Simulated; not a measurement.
## PtS2 under a change: isotropic strain −1.00 %

Start from PtS2 in the CdI2 type structure (space group P-3m1, No. 164; a = 3.5595 Å, c = 4.3825 Å; layered; relaxed with 0.1 eV smearing).

It is then changed as follows: an isotropic linear strain of −1.00 %, atoms relaxed at fixed cell.

All numbers come from PBEsol-D3(BJ) (PAW; 420 eV plane waves; without spin-orbit coupling). Settings: 19×19×13 k-points, 0.1 eV Fermi–Dirac smearing.

```json
[
 {"quantity": "space group", "base": "P-3m1 (No. 164)", "changed": "P-3m1 (No. 164)", "shift": "–"},
 {"quantity": "shortest interatomic distance", "base": "2.374 Å", "changed": "2.363 Å", "shift": "-0.011 Å"},
 {"quantity": "energy relative to the base (free energy F)", "base": "0 meV/atom", "changed": "+5.0 meV/atom", "shift": "+5.0 meV/atom"},
 {"quantity": "band gap", "base": "zero", "changed": "zero", "shift": "–"},
 {"quantity": "largest internal atomic displacement", "base": "–", "changed": "0.024 Å", "shift": "–"}
]
```

No phonon test of stability was made. The final runs are not spin-polarised. At this level the layers relax far too close together: c is 4.38 Å, against about 5.04 Å in real PtS2, which is a semiconductor. The zero gap and the response to strain belong to this collapsed cell.
